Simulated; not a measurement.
Starting geometry of a relaxation of a model of amorphous Ti₂₀O₄₅Nb₂, as a machine-learned potential (CHGNet) left it. It is a model cell: composition and starting density were chosen by hand, and all elements were melted together.

```
CELL_PARAMETERS angstrom
      9.40068     0.00000     0.00000
      0.00000     9.40068     0.00000
      0.00000     0.00000     9.40068
ATOMIC_POSITIONS crystal
  Ti 0.31501 0.36886 0.22431
  Ti 0.06608 0.35651 0.43089
  Ti 0.54021 0.12271 0.47713
  Ti 0.75352 0.92151 0.88949
  Ti 0.70737 0.13813 0.13324
  Ti 0.25714 0.09368 0.67980
  Ti 0.04281 0.07034 0.28982
  Ti 0.19909 0.51087 0.88774
  Ti 0.40182 0.46609 0.56903
  Ti 0.25096 0.83531 0.51337
  Ti 0.44658 0.69151 0.31464
  Ti 0.04956 0.69820 0.30249
  Ti 0.61673 0.71732 0.61610
  Ti 0.90545 0.49718 0.74604
  Ti 0.73395 0.81763 0.24574
  Ti 0.40922 0.11723 0.95160
  Ti 0.96036 0.80526 0.66514
  Ti 0.01005 0.18904 0.95242
  Ti 0.88309 0.15907 0.60732
  Ti 0.47234 0.75608 0.94786
  O  0.99448 0.51327 0.33521
  O  0.25257 0.73730 0.30474
  O  0.41683 0.17591 0.76693
  O  0.92702 0.18975 0.40486
  O  0.62791 0.07593 0.30291
  O  0.61017 0.07573 0.95843
  O  0.58422 0.52295 0.61982
  O  0.39534 0.22541 0.11240
  O  0.68607 0.74962 0.94387
  O  0.92726 0.36936 0.60179
  O  0.76977 0.63438 0.19086
  O  0.74024 0.87589 0.69996
  O  0.15357 0.24606 0.28044
  O  0.35457 0.92884 0.98674
  O  0.39633 0.99821 0.54219
  O  0.78538 0.94634 0.10169
  O  0.95841 0.87220 0.86546
  O  0.14530 0.21400 0.59114
  O  0.05376 0.62007 0.78585
  O  0.62432 0.77288 0.41940
  O  0.69343 0.15102 0.59064
  O  0.16962 0.97920 0.39280
  O  0.19223 0.88908 0.69953
  O  0.39298 0.68111 0.52364
  O  0.07928 0.72931 0.51283
  O  0.66327 0.33502 0.12551
  O  0.49006 0.55510 0.97482
  O  0.27026 0.69701 0.92678
  O  0.82698 0.64785 0.63762
  O  0.09369 0.01509 0.10113
  O  0.77355 0.46944 0.88671
  O  0.22896 0.45700 0.08287
  O  0.95300 0.97914 0.58543
  O  0.87954 0.13571 0.82250
  O  0.06451 0.73474 0.10033
  O  0.46029 0.29395 0.47330
  O  0.91723 0.85302 0.31844
  O  0.04136 0.37304 0.88847
  O  0.24681 0.44736 0.42723
  O  0.89907 0.19452 0.11954
  O  0.52605 0.79202 0.16467
  O  0.18236 0.10387 0.87682
  O  0.49361 0.78414 0.75874
  O  0.30949 0.45481 0.73933
  O  0.46916 0.51061 0.26194
  Nb 0.67098 0.51694 0.05156
  Nb 0.14079 0.86320 0.96803
```

Computed with PBE, scalar-relativistic without spin-orbit coupling (plane waves to 420 eV, PAW). Sampling: the zone centre alone; Fermi-Dirac width 0.02 eV; no spin polarisation. The cell may change its shape at fixed volume.

Bonds are counted up to Ti-Ti 3.12 Å, Ti-O 2.62 Å, Ti-Nb 3.12 Å, O-O 1.58 Å, O-Nb 2.53 Å, Nb-Nb 3.12 Å. Two cations that share two anions don't count as bonded, nor two that share one unless they lie closer than Ti-Ti 3.04 Å, Ti-Nb 3.04 Å, Nb-Nb 3.04 Å.

**Question.** What does the relaxation do?

**Answer.** The energy falls by 10 meV/atom in 24 steps, and the largest force component goes from 0.80 to 0.025 eV/Å. The run converged. The largest change is in the cell's shape: at fixed volume the cubic cell lengthens along x, shortens along z and, much less, along y, and shears a little. Stress components of up to 2.3 GPa stay. Mean coordination at one set of cut-offs (metal atoms count anions alone where O, N, F or Cl are present): Ti 5.40 to 5.25, O 2.64 to 2.62, Nb 5.50 to 6.50.

**Question.** How do the atoms move (Å, apart from the cell's own change and a common shift)?

**Answer.** 
```json
[
 {"atom": "O57", "dx": "-0.13", "dy": "-0.38", "dz": "0.15"},
 {"atom": "O62", "dx": "-0.27", "dy": "-0.10", "dz": "-0.15"},
 {"atom": "O46", "dx": "-0.18", "dy": "-0.15", "dz": "-0.20"},
 {"atom": "O38", "dx": "0.23", "dy": "0.13", "dz": "-0.06"},
 {"atom": "Ti16", "dx": "0.26", "dy": "-0.02", "dz": "0.06"},
 {"atom": "O31", "dx": "-0.11", "dy": "-0.22", "dz": "-0.02"},
 {"atom": "Ti15", "dx": "0.08", "dy": "-0.20", "dz": "0.00"},
 {"atom": "Nb67", "dx": "0.02", "dy": "0.10", "dz": "-0.17"},
 {"atom": "Nb66", "dx": "-0.18", "dy": "-0.06", "dz": "-0.02"},
 {"atom": "O26", "dx": "0.08", "dy": "-0.15", "dz": "0.03"},
 {"atom": "Ti7", "dx": "0.12", "dy": "0.12", "dz": "-0.03"},
 {"atom": "O63", "dx": "0.11", "dy": "0.12", "dz": "-0.03"},
 {"atom": "O30", "dx": "0.10", "dy": "-0.07", "dz": "0.11"},
 {"atom": "O53", "dx": "0.09", "dy": "0.11", "dz": "0.05"},
 {"atom": "O50", "dx": "-0.12", "dy": "0.05", "dz": "-0.07"},
 {"atom": "O21", "dx": "0.14", "dy": "-0.01", "dz": "0.00"},
 {"atom": "Ti19", "dx": "-0.13", "dy": "0.00", "dz": "0.06"},
 {"atom": "O24", "dx": "0.11", "dy": "0.04", "dz": "0.07"},
 {"atom": "O32", "dx": "0.12", "dy": "-0.02", "dz": "-0.05"},
 {"atom": "O42", "dx": "-0.08", "dy": "-0.08", "dz": "-0.07"},
 {"atom": "O55", "dx": "0.06", "dy": "0.11", "dz": "-0.03"},
 {"atom": "O47", "dx": "-0.02", "dy": "0.03", "dz": "-0.13"},
 {"atom": "Ti2", "dx": "0.09", "dy": "-0.01", "dz": "0.10"},
 {"atom": "O35", "dx": "-0.09", "dy": "0.00", "dz": "-0.09"},
 {"atom": "Ti13", "dx": "0.12", "dy": "-0.02", "dz": "0.03"},
 {"atom": "O60", "dx": "-0.01", "dy": "0.07", "dz": "0.10"},
 {"atom": "O34", "dx": "-0.06", "dy": "0.10", "dz": "-0.04"},
 {"atom": "O52", "dx": "0.01", "dy": "0.12", "dz": "0.01"},
 {"atom": "Ti4", "dx": "0.05", "dy": "-0.09", "dz": "0.05"},
 {"atom": "O25", "dx": "-0.02", "dy": "0.10", "dz": "0.06"},
 {"atom": "Ti8", "dx": "-0.08", "dy": "0.08", "dz": "0.01"},
 {"atom": "O48", "dx": "0.00", "dy": "0.09", "dz": "-0.07"},
 {"atom": "O36", "dx": "0.06", "dy": "-0.02", "dz": "0.09"},
 {"atom": "Ti5", "dx": "0.10", "dy": "-0.01", "dz": "0.05"},
 {"atom": "O27", "dx": "-0.09", "dy": "0.04", "dz": "0.04"},
 {"atom": "O65", "dx": "0.05", "dy": "0.00", "dz": "-0.09"},
 {"atom": "O54", "dx": "-0.06", "dy": "0.05", "dz": "0.06"},
 {"atom": "O59", "dx": "0.09", "dy": "0.02", "dz": "-0.05"},
 {"atom": "O41", "dx": "-0.06", "dy": "-0.03", "dz": "0.07"},
 {"atom": "Ti12", "dx": "0.10", "dy": "-0.02", "dz": "-0.02"},
 {"atom": "O22", "dx": "0.09", "dy": "0.02", "dz": "-0.03"},
 {"atom": "O28", "dx": "-0.09", "dy": "0.02", "dz": "-0.03"},
 {"atom": "O61", "dx": "-0.05", "dy": "0.00", "dz": "-0.08"},
 {"atom": "Ti3", "dx": "-0.04", "dy": "0.03", "dz": "0.07"},
 {"atom": "Ti1", "dx": "0.02", "dy": "0.08", "dz": "-0.04"},
 {"atom": "Ti17", "dx": "-0.05", "dy": "0.06", "dz": "-0.05"},
 {"atom": "O23", "dx": "-0.07", "dy": "-0.02", "dz": "0.05"},
 {"atom": "O64", "dx": "-0.08", "dy": "0.01", "dz": "0.03"},
 {"atom": "O33", "dx": "0.06", "dy": "0.05", "dz": "-0.03"},
 {"atom": "O58", "dx": "0.02", "dy": "0.02", "dz": "0.07"},
 {"atom": "O37", "dx": "-0.05", "dy": "-0.06", "dz": "0.01"},
 {"atom": "Ti20", "dx": "-0.07", "dy": "0.03", "dz": "-0.02"},
 {"atom": "O56", "dx": "0.03", "dy": "0.02", "dz": "0.06"},
 {"atom": "O40", "dx": "-0.04", "dy": "-0.04", "dz": "-0.03"},
 {"atom": "Ti14", "dx": "0.01", "dy": "0.02", "dz": "0.06"},
 {"atom": "O44", "dx": "-0.06", "dy": "0.02", "dz": "0.02"},
 {"atom": "O49", "dx": "0.00", "dy": "-0.06", "dz": "0.01"},
 {"atom": "O29", "dx": "-0.03", "dy": "-0.04", "dz": "0.02"},
 {"atom": "O43", "dx": "-0.03", "dy": "-0.02", "dz": "0.04"},
 {"atom": "Ti18", "dx": "-0.05", "dy": "0.02", "dz": "0.01"},
 {"atom": "Ti10", "dx": "0.01", "dy": "-0.05", "dz": "-0.02"},
 {"atom": "O45", "dx": "0.04", "dy": "-0.02", "dz": "0.02"},
 {"atom": "O51", "dx": "-0.03", "dy": "0.00", "dz": "0.03"},
 {"atom": "Ti9", "dx": "-0.02", "dy": "0.03", "dz": "0.02"},
 {"atom": "Ti11", "dx": "-0.01", "dy": "0.00", "dz": "-0.04"},
 {"atom": "Ti6", "dx": "-0.01", "dy": "0.03", "dz": "-0.01"},
 {"atom": "O39", "dx": "-0.03", "dy": "0.02", "dz": "0.01"}
]
```
